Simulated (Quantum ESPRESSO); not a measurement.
Output of a Quantum ESPRESSO run (abridged):

```
     Message from routine setup:
     using ibrav=0 with symmetry is DISCOURAGED, use correct ibrav instead
     G-vector sticks info
     --------------------
     sticks:   dense  smooth     PW     G-vecs:    dense   smooth      PW
     Sum        1587    1587    499                39759    39759    7107

     bravais-lattice index     =            0
     lattice parameter (alat)  =       9.3593  a.u.
     unit-cell volume          =     631.1186 (a.u.)^3
     number of atoms/cell      =            1
     number of atomic types    =            1
     number of electrons       =         9.00
     number of Kohn-Sham states=            9
     kinetic-energy cutoff     =      60.0000  Ry
     charge density cutoff     =     240.0000  Ry
     scf convergence threshold =      1.0E-08
     mixing beta               =       0.7000
     number of iterations used =            8  plain     mixing
     Exchange-correlation= PBE
                           (   1   4   3   4   0   0   0)

     crystal axes: (cart. coord. in units of alat)
               a(1) = (  -0.577350   0.577350   0.577350 )
               a(2) = (   0.577350  -0.577350   0.577350 )
               a(3) = (   0.577350   0.577350  -0.577350 )

     reciprocal axes: (cart. coord. in units 2 pi/alat)
               b(1) = (  0.000000  0.866025  0.866025 )
               b(2) = (  0.866025  0.000000  0.866025 )
               b(3) = (  0.866025  0.866025  0.000000 )

     ./Rb_ONCV_PBE-1.0.oncvpsp.upf
     Pseudo is Norm-conserving, Zval =  9.0
     Using radial grid of 2308 points,  6 beta functions with:

     atomic species   valence    mass     pseudopotential
     Rb                9.00    85.46780     Rb( 1.00)

     48 Sym. Ops., with inversion, found

   Cartesian axes

     site n.     atom                  positions (alat units)
         1        Rb     tau(   1) = (   0.0000000   0.0000000   0.0000000  )

     number of k points=    16  Gaussian smearing, width (Ry)=  0.0200
                       cart. coord. in units 2pi/alat
        k(    1) = (   0.0000000   0.0000000   0.0000000), wk =   0.0092593
        k(    2) = (   0.1443376   0.1443376   0.0000000), wk =   0.1111111
        k(    3) = (   0.2886751   0.2886751   0.0000000), wk =   0.1111111
   [... 13 lines left out ...]

     Dense  grid:    39759 G-vectors     FFT dimensions: (  48,  48,  48)

     Initial potential from superposition of free atoms

     starting charge       8.9752, renormalised to       9.0000

     Self-consistent Calculation

     iteration #  1     ecut=    60.00 Ry     beta= 0.70
     Davidson diagonalization with overlap
     ethr =  1.00E-02,  avg # of iterations =  8.1

     Threshold (ethr) on eigenvalues was too large:
     Diagonalizing with lowered threshold

     Davidson diagonalization with overlap
     ethr =  1.53E-05,  avg # of iterations =  7.6

     total energy              =     -48.92527822 Ry
     estimated scf accuracy    <       0.00135088 Ry

     iteration #  2     ecut=    60.00 Ry     beta= 0.70
     Davidson diagonalization with overlap
     ethr =  1.50E-05,  avg # of iterations =  2.0

     total energy              =     -48.92556160 Ry
     estimated scf accuracy    <       0.00010832 Ry

     iteration #  3     ecut=    60.00 Ry     beta= 0.70
     Davidson diagonalization with overlap
     ethr =  1.20E-06,  avg # of iterations =  2.5

     total energy              =     -48.92557515 Ry
     estimated scf accuracy    <       0.00000784 Ry

     iteration #  4     ecut=    60.00 Ry     beta= 0.70
     Davidson diagonalization with overlap
     ethr =  8.71E-08,  avg # of iterations =  1.8

     total energy              =     -48.92557579 Ry
     estimated scf accuracy    <       0.00000006 Ry

     iteration #  5     ecut=    60.00 Ry     beta= 0.70
     Davidson diagonalization with overlap
     ethr =  6.12E-10,  avg # of iterations =  2.8

     End of self-consistent calculation

          k = 0.0000 0.0000 0.0000 (  4921 PWs)   bands (ev):

   -27.1100 -11.1539 -11.1539 -11.1539  -0.1248   5.4645   5.4645   5.4646
     6.3795

          k = 0.1443 0.1443 0.0000 (  4959 PWs)   bands (ev):

   -27.1091 -11.1759 -11.1612 -11.1538   0.1907   4.8800   5.0907   5.7534
     6.1226

   [... 14 blocks of this kind left out ...]

     the Fermi energy is     1.8072 ev

!    total energy              =     -48.92557583 Ry
     estimated scf accuracy    <          2.5E-09 Ry
     smearing contrib. (-TS)   =      -0.00309246 Ry
     internal energy E=F+TS    =     -48.92248337 Ry

     The total energy is F=E-TS. E is the sum of the following terms:
     one-electron contribution =     -29.27736544 Ry
     hartree contribution      =      15.00301779 Ry
     xc contribution           =      -7.37209772 Ry
     ewald contribution        =     -27.27603800 Ry

     convergence has been achieved in   5 iterations

     Forces acting on atoms (cartesian axes, Ry/au):

     atom    1 type  1   force =     0.00000000    0.00000000    0.00000000

     Total force =     0.000000     Total SCF correction =     0.000000

          total   stress  (Ry/bohr**3)                   (kbar)     P=       -0.47
  -0.00000322   0.00000000   0.00000000           -0.47        0.00        0.00
   0.00000000  -0.00000322   0.00000000            0.00       -0.47        0.00
   0.00000000   0.00000000  -0.00000322            0.00        0.00       -0.47

   JOB DONE.
```

Q: What input produced this log?

A: Other spellings and defaults could give the same log, and not every line can be read from it. The input that was run (DFT, PBE, plane waves, SSSP 1.1.2 efficiency (PBE) pseudopotentials):

```fortran
&CONTROL
   calculation = 'scf'
   prefix = 'pwscf'
   outdir = './out'
   pseudo_dir = './'
   tprnfor = .true.
   tstress = .true.
/
&SYSTEM
   ibrav = 0
   nat = 1
   ntyp = 1
   ecutwfc = 60
   occupations = 'smearing'
   smearing = 'gauss'
   degauss = 0.019992
/
&ELECTRONS
   conv_thr = 1.0d-8
   mixing_beta = 0.7
/
ATOMIC_SPECIES
Rb    85.4678  Rb_ONCV_PBE-1.0.oncvpsp.upf
CELL_PARAMETERS {bohr}
  -5.4036057130     5.4036057130     5.4036057130
   5.4036057130    -5.4036057130     5.4036057130
   5.4036057130     5.4036057130    -5.4036057130
ATOMIC_POSITIONS {crystal}
Rb    0.0000000000    0.0000000000    0.0000000000
K_POINTS {automatic}
6 6 6  0 0 0
```

The starting cell has typed, rounded lattice constants, without a prior relaxation at this level. Its lattice was rescaled by a random factor within 2.5 % of one.
